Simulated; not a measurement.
A structure of Co-slab on HfN(111), Hf-ended-slab (a run towards one local minimum of the spacing) (with Hf of the lower layer towards Co of the upper; layers strained to one cell; started ferromagnetic) off equilibrium:

```xyz
56
Lattice="6.3455 0.0000 0.0000 -3.1728 5.4954 0.0000 0.0000 0.0000 34.4310" Properties=species:S:1:pos:R:3 pbc="T T T"
Hf     0.0000     1.8318     9.0000
Hf    -1.5864     4.5795     9.0000
Hf     3.1728     1.8318     9.0000
Hf     1.5864     4.5795     9.0000
N      1.5864     0.9159    10.3048
N      0.0000     3.6636    10.3048
N      4.7591     0.9159    10.3048
N      3.1728     3.6636    10.3048
Hf     0.0000     0.0000    11.6096
Hf    -1.5864     2.7477    11.6096
Hf     3.1728     0.0000    11.6096
Hf     1.5864     2.7477    11.6096
N      0.0000     1.8318    12.9144
N     -1.5864     4.5795    12.9144
N      3.1728     1.8318    12.9144
N      1.5864     4.5795    12.9144
Hf     1.5864     0.9159    14.2192
Hf     0.0000     3.6636    14.2192
Hf     4.7591     0.9159    14.2192
Hf     3.1728     3.6636    14.2192
N      0.0000     0.0000    15.5240
N     -1.5864     2.7477    15.5240
N      3.1728     0.0000    15.5240
N      1.5864     2.7477    15.5240
Hf     0.0000     1.8318    16.8288
Hf    -1.5864     4.5795    16.8288
Hf     3.1728     1.8318    16.8288
Hf     1.5864     4.5795    16.8288
Co    -2.2663     4.4486    19.4465
Co     0.4532     1.3084    19.4465
Co     0.0000     3.6636    19.4465
Co     2.7195     0.5234    19.4465
Co     2.2663     2.8785    19.4465
Co     1.8130     5.2337    19.4465
Co     4.5325     2.0935    19.4465
Co     0.0000     0.0000    21.4415
Co    -0.4533     2.3552    21.4415
Co    -0.9065     4.7103    21.4415
Co     1.8130     1.5701    21.4415
Co     1.3598     3.9253    21.4415
Co     4.0793     0.7850    21.4415
Co     3.6260     3.1402    21.4415
Co    -2.2663     4.4486    23.4365
Co     0.4532     1.3084    23.4365
Co     0.0000     3.6636    23.4365
Co     2.7195     0.5234    23.4365
Co     2.2663     2.8785    23.4365
Co     1.8130     5.2337    23.4365
Co     4.5325     2.0935    23.4365
Co     0.0000     0.0000    25.4315
Co    -0.4533     2.3552    25.4315
Co    -0.9065     4.7103    25.4315
Co     1.8130     1.5701    25.4315
Co     1.3598     3.9253    25.4315
Co     4.0793     0.7850    25.4315
Co     3.6260     3.1402    25.4315
```
Starting moments (μB, in the order of the record's atoms Hf Hf Hf Hf N N N N Hf Hf Hf Hf N N N N Hf Hf Hf Hf N N N N Hf Hf Hf Hf Co Co Co Co Co Co Co Co Co Co Co Co Co Co Co Co Co Co Co Co Co Co Co Co Co Co Co Co): 0.0 0.0 0.0 0.0 0.0 0.0 0.0 0.0 0.0 0.0 0.0 0.0 0.0 0.0 0.0 0.0 0.0 0.0 0.0 0.0 0.0 0.0 0.0 0.0 0.0 0.0 0.0 0.0 1.7 1.7 1.7 1.7 1.7 1.7 1.7 1.7 1.7 1.7 1.7 1.7 1.7 1.7 1.7 1.7 1.7 1.7 1.7 1.7 1.7 1.7 1.7 1.7 1.7 1.7 1.7 1.7.

Level of theory: PBE+D3(BJ) (plane waves to 420 eV, PAW). Spin–orbit coupling is left out. Its k-point mesh 6×6×1, Fermi–Dirac width 0.05 eV. A dipole correction is on.

Q: What forces act on the atoms (eV/Å, in the order given)?

A: 
```json
[
 {"atom": "Hf1", "Fx": "-0.001", "Fy": "0.000", "Fz": "0.322"},
 {"atom": "Hf2", "Fx": "0.001", "Fy": "0.001", "Fz": "0.322"},
 {"atom": "Hf3", "Fx": "0.000", "Fy": "0.000", "Fz": "0.313"},
 {"atom": "Hf4", "Fx": "0.000", "Fy": "-0.001", "Fz": "0.322"},
 {"atom": "N5", "Fx": "0.000", "Fy": "0.002", "Fz": "0.190"},
 {"atom": "N6", "Fx": "0.000", "Fy": "0.000", "Fz": "0.182"},
 {"atom": "N7", "Fx": "-0.002", "Fy": "-0.001", "Fz": "0.190"},
 {"atom": "N8", "Fx": "0.001", "Fy": "-0.001", "Fz": "0.190"},
 {"atom": "Hf9", "Fx": "0.000", "Fy": "0.000", "Fz": "-1.218"},
 {"atom": "Hf10", "Fx": "-0.005", "Fy": "-0.006", "Fz": "-1.211"},
 {"atom": "Hf11", "Fx": "-0.003", "Fy": "0.007", "Fz": "-1.211"},
 {"atom": "Hf12", "Fx": "0.007", "Fy": "-0.001", "Fz": "-1.211"},
 {"atom": "N13", "Fx": "-0.005", "Fy": "0.000", "Fz": "0.028"},
 {"atom": "N14", "Fx": "0.003", "Fy": "0.004", "Fz": "0.028"},
 {"atom": "N15", "Fx": "0.000", "Fy": "0.000", "Fz": "0.020"},
 {"atom": "N16", "Fx": "0.002", "Fy": "-0.005", "Fz": "0.028"},
 {"atom": "Hf17", "Fx": "0.016", "Fy": "0.031", "Fz": "1.174"},
 {"atom": "Hf18", "Fx": "0.000", "Fy": "0.000", "Fz": "1.199"},
 {"atom": "Hf19", "Fx": "-0.035", "Fy": "-0.002", "Fz": "1.174"},
 {"atom": "Hf20", "Fx": "0.019", "Fy": "-0.029", "Fz": "1.174"},
 {"atom": "N21", "Fx": "0.000", "Fy": "0.000", "Fz": "-0.071"},
 {"atom": "N22", "Fx": "-0.026", "Fy": "0.009", "Fz": "-0.160"},
 {"atom": "N23", "Fx": "0.021", "Fy": "0.018", "Fz": "-0.160"},
 {"atom": "N24", "Fx": "0.005", "Fy": "-0.027", "Fz": "-0.160"},
 {"atom": "Hf25", "Fx": "-0.144", "Fy": "0.316", "Fz": "1.100"},
 {"atom": "Hf26", "Fx": "0.345", "Fy": "-0.033", "Fz": "1.100"},
 {"atom": "Hf27", "Fx": "0.000", "Fy": "0.000", "Fz": "1.149"},
 {"atom": "Hf28", "Fx": "-0.201", "Fy": "-0.283", "Fz": "1.100"},
 {"atom": "Co29", "Fx": "-0.466", "Fy": "-0.097", "Fz": "-0.562"},
 {"atom": "Co30", "Fx": "0.317", "Fy": "-0.355", "Fz": "-0.562"},
 {"atom": "Co31", "Fx": "0.000", "Fy": "0.000", "Fz": "-1.297"},
 {"atom": "Co32", "Fx": "0.007", "Fy": "-0.117", "Fz": "-1.157"},
 {"atom": "Co33", "Fx": "-0.105", "Fy": "0.052", "Fz": "-1.157"},
 {"atom": "Co34", "Fx": "0.149", "Fy": "0.452", "Fz": "-0.562"},
 {"atom": "Co35", "Fx": "0.097", "Fy": "0.065", "Fz": "-1.157"},
 {"atom": "Co36", "Fx": "0.000", "Fy": "0.000", "Fz": "-0.261"},
 {"atom": "Co37", "Fx": "0.018", "Fy": "-0.016", "Fz": "-0.403"},
 {"atom": "Co38", "Fx": "-0.023", "Fy": "-0.008", "Fz": "-0.403"},
 {"atom": "Co39", "Fx": "0.032", "Fy": "0.042", "Fz": "-0.401"},
 {"atom": "Co40", "Fx": "0.005", "Fy": "0.024", "Fz": "-0.403"},
 {"atom": "Co41", "Fx": "-0.052", "Fy": "0.007", "Fz": "-0.401"},
 {"atom": "Co42", "Fx": "0.020", "Fy": "-0.049", "Fz": "-0.401"},
 {"atom": "Co43", "Fx": "-0.005", "Fy": "-0.009", "Fz": "0.415"},
 {"atom": "Co44", "Fx": "0.011", "Fy": "0.000", "Fz": "0.415"},
 {"atom": "Co45", "Fx": "0.000", "Fy": "0.000", "Fz": "0.412"},
 {"atom": "Co46", "Fx": "0.014", "Fy": "-0.009", "Fz": "0.437"},
 {"atom": "Co47", "Fx": "-0.014", "Fy": "-0.008", "Fz": "0.437"},
 {"atom": "Co48", "Fx": "-0.005", "Fy": "0.009", "Fz": "0.415"},
 {"atom": "Co49", "Fx": "0.001", "Fy": "0.016", "Fz": "0.437"},
 {"atom": "Co50", "Fx": "0.000", "Fy": "0.000", "Fz": "0.042"},
 {"atom": "Co51", "Fx": "-0.007", "Fy": "-0.007", "Fz": "0.036"},
 {"atom": "Co52", "Fx": "-0.003", "Fy": "0.009", "Fz": "0.036"},
 {"atom": "Co53", "Fx": "0.003", "Fy": "0.000", "Fz": "0.036"},
 {"atom": "Co54", "Fx": "0.010", "Fy": "-0.003", "Fz": "0.036"},
 {"atom": "Co55", "Fx": "-0.001", "Fy": "0.003", "Fz": "0.036"},
 {"atom": "Co56", "Fx": "-0.002", "Fy": "-0.002", "Fz": "0.036"}
]
```
